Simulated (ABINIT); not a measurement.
# Short convergence ladders for GeTe (R3m, 2 atoms in the cell)

```
GeTe
1.0
    2.10078     1.21288     3.69006
   -2.10078     1.21288     3.69006
    0.00000    -2.42577     3.69006
Ge Te
1 1
Cartesian
  0.00000   0.00000  11.03418
  0.00000   0.00000   5.85366
```

Base method: PBE, norm-conserving pseudopotentials (PseudoDojo nc-sr-05 PBE standard) (plane waves; ABINIT).

Base settings: pseudos = [Ge.upf, Te.upf]; ecut = 82 Ry; occopt = 1; ngkpt = 3 3 3; nshiftk = 1; shiftk = 0 0 0; potentials = PseudoDojo nc-sr-05 PBE standard; nband = 17; kptopt = 1; nstep = 50.

The count of work is k-points × plane waves × bands × iterations; it is no time. Core times come from one kind of shared machine, to one figure; runs under 30 s give none.

**The plane-wave cutoff**

The mesh stays at the base's, so the ladder's end is converged at best in this setting alone.

Only quantities that move along the ladder and can be compared are tabulated; the gap is left out on so coarse a mesh.

```csv
ecut,free energy less the last step's (meV/atom),pressure (GPa),largest difference of a force vector from the last step's (eV/Å),count of work / last,core time / last (rough)
28 Ry,133699.17,-1631.43,0.072,0.046,–
38 Ry,35183.41,-778.03,0.073,0.079,–
46 Ry,8929.43,-301.58,0.001,0.10,–
58 Ry,535.57,-32.77,0.001,0.17,0.3
74 Ry,2.54,0.02,0.000,0.26,0.3
82 Ry,1.46,0.15,0.000,0.29,0.2
98 Ry,1.11,0.16,0.000,0.37,0.4
198 Ry,0.00,0.16,0.000,1.0,1
```

Coarsest ecut that holds the free energy within 5 meV/atom of the last step, with all finer ones: 74 Ry, at 0.26 of the last step's count of work and about 0.3 of the last step's time; the step before is off by 540 meV/atom.

Coarsest ecut that holds the pressure within 1 GPa of the last step, with all finer ones: 74 Ry, at 0.26 of the last step's count of work and about 0.3 of the last step's time; the step before is off by 33 GPa.

Coarsest ecut that holds the forces within 0.005 eV/Å of the last step, with all finer ones: 46 Ry, at 0.10 of the last step's count of work; the step before is off by 0.073 eV/Å.

At the lowest cutoff the pressure lies 1630 GPa under the last step's, the usual sign of Pulay stress in an incomplete plane-wave basis.

**The cutoff for other potential files**

Level: DFT, PBE, plane waves, norm-conserving pseudopotentials (PseudoDojo nc-sr-05 PBE stringent).

In this ladder: nband = 25; potentials = PseudoDojo nc-sr-05 PBE stringent.

The second cell is the first with its lattice scaled by 0.98.

The mesh stays at the base's, so the ladder's end is converged at best in this setting alone.

Only quantities that move along the ladder and can be compared are tabulated; the gap is left out on so coarse a mesh.

| ecut | free energy less the last step's (meV/atom) | energy of the compressed cell less the first (meV/atom) | pressure (GPa) | largest difference of a force vector from the last step's (eV/Å) | count of work / last | core time / last (rough) |
|---|---|---|---|---|---|---|
| 56 Ry | 46521.30 | -26.98 | -950.50 | 0.062 | 0.11 | 0.08 |
| 68 Ry | 13043.14 | -11.74 | -388.63 | 0.142 | 0.14 | 0.09 |
| 86 Ry | 1158.63 | 0.46 | -59.30 | 0.003 | 0.22 | 0.2 |
| 124 Ry | 2.37 | 18.99 | 0.20 | 0.000 | 0.35 | 0.2 |
| 186 Ry | 0.64 | 18.99 | 0.21 | 0.000 | 0.65 | 0.6 |
| 248 Ry | 0.00 | 18.99 | 0.21 | 0.000 | 1.0 | 1 |

Coarsest ecut that holds the energy of the compressed cell less the first within 1 meV/atom of the last step, with all finer ones: 124 Ry, at 0.35 of the last step's count of work and about 0.2 of the last step's time; the step before is off by 19 meV/atom.

Coarsest ecut that holds the forces within 0.005 eV/Å of the last step, with all finer ones: 86 Ry, at 0.22 of the last step's count of work and about 0.2 of the last step's time; the step before is off by 0.14 eV/Å.

Coarsest ecut that holds the free energy within 5 meV/atom of the last step, with all finer ones: 124 Ry, at 0.35 of the last step's count of work and about 0.2 of the last step's time; the step before is off by 1200 meV/atom.

The energy difference between the two cells stays within 1 meV/atom of the last step's from 124 Ry on, the total only from 186 Ry on: much of the error is common to both cells and cancels.

At the lowest cutoff the pressure lies 951 GPa under the last step's, the usual sign of Pulay stress in an incomplete plane-wave basis.

**The relaxed cell against the cutoff**

On GeTe (R3m, 2 atoms in the cell): atoms on their sites.

In this ladder: toldfe = default; tolvrs = 1e-11; ionmov = 2; ntime = 40; tolmxf = 0.0001 Ha/bohr; optcell = 2; dilatmx = 1.08; ecutsm = 0.5 Ha.

The mesh stays at the base's, so the ladder's end is converged at best in this setting alone.

Only quantities that move along the ladder and can be compared are tabulated; the gap is left out on so coarse a mesh.

```tsv
ecut	relaxed volume (Å³/atom)	relaxation steps	core time / last (rough)
42 Ry	29.838	15	0.2
50 Ry	29.189	12	0.3
82 Ry	28.620	11	0.6
98 Ry	28.621	11	1
```

Coarsest ecut that holds the relaxed volume within 0.143 Å³/atom of the last step, with all finer ones: 82 Ry; the step before is off by 0.57 Å³/atom.

At the lowest cutoff the cell relaxes to a volume 4.3 % larger than at the highest.

On the base run: the starting cell comes from a database of computed structures (which also holds hypothetical and non-ambient phases and stackings), without a prior relaxation at this level. Its lattice was rescaled by up to half a per cent. One atom was moved a little off its site on purpose.

Left out of this page: 1 run of the series failed or unconverged.
